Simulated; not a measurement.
**WS$_{2}$ in the 2H-MoS2 type structure (space group P6_3/mmc, No. 194; layered, stacked along the Cartesian z axis)**

```yaml
crystal:
  lattice:
    - [3.15429, 0.00000, 0.00000]
    - [-1.57715, 2.73170, 0.00000]
    - [0.00000, 0.00000, 12.14086]
  atoms:
    - { symbol: W, position: [0.33333, 0.66667, 0.25000] }
    - { symbol: W, position: [0.66667, 0.33333, 0.75000] }
    - { symbol: S, position: [0.33333, 0.66667, 0.62030] }
    - { symbol: S, position: [0.66667, 0.33333, 0.12030] }
    - { symbol: S, position: [0.66667, 0.33333, 0.37970] }
    - { symbol: S, position: [0.33333, 0.66667, 0.87970] }
```

Level of theory: PBE-D3(BJ), PAW, cutoff 420 eV, no SOC, earlier PAW set. k-mesh 12×12×3 (Γ-centred); smearing 0.05 eV (Fermi–Dirac).

The volume per atom is 17.44 Å³ and the density is 7.87 g/cm³. The band gap is 0.88 eV, indirect, Γ → K–Γ (47 % along), the electron mass (principal values) is 0.45, 0.51, 0.53 mₑ and the hole mass (principal values) comes out as 0.56, 0.56, 0.89 mₑ. The total energy is -4064.586 eV/atom (σ→0; compares only within this code and set-up).

With W present, leaving out spin-orbit coupling can change the band edges. Masses are band curvatures over ±0.01 Å⁻¹ around the edge. Stability against distortions was not tested.
